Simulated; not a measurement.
Start from MgS in the rock salt structure (space group Fm-3m, No. 225; a = 5.230 Å). Axes: x, y, z lie along the cube axes.

The values are results of an electronic-structure code, PBE, PAW, cutoff 420 eV, no spin-orbit coupling, not measurements.

Strains are applied to the cell and any free atomic positions relax.

One change was made to it. Results:

| quantity | base | after |
|---|---|---|
| pressure (mean of the normal stresses, compression positive) | 0.00 GPa | -1.03 GPa |
| valence-band top at Γ (three highest levels, from the VBM) | 0.00, 0.00, 0.00 eV | 0.00, -0.06, -0.06 eV |

Question: What was done to the base?
A) uniaxial strain ε_zz = −3.00 %
B) uniaxial strain ε_zz = −2.00 %
C) uniaxial strain ε_zz = +2.00 %
D) uniaxial strain ε_zz = +1.50 %

Answer: D, uniaxial strain ε_zz = +1.50 %. For comparison, the valence-band top at Γ in the other runs: uniaxial strain ε_zz = +2.00 % gives 0.00, -0.08, -0.08 eV; uniaxial strain ε_zz = −3.00 % gives 0.00, 0.00, -0.14 eV; uniaxial strain ε_zz = −2.00 % gives 0.00, 0.00, -0.09 eV.

The levels and masses belong to the bands next to the band gap. Stability against distortions was not tested.
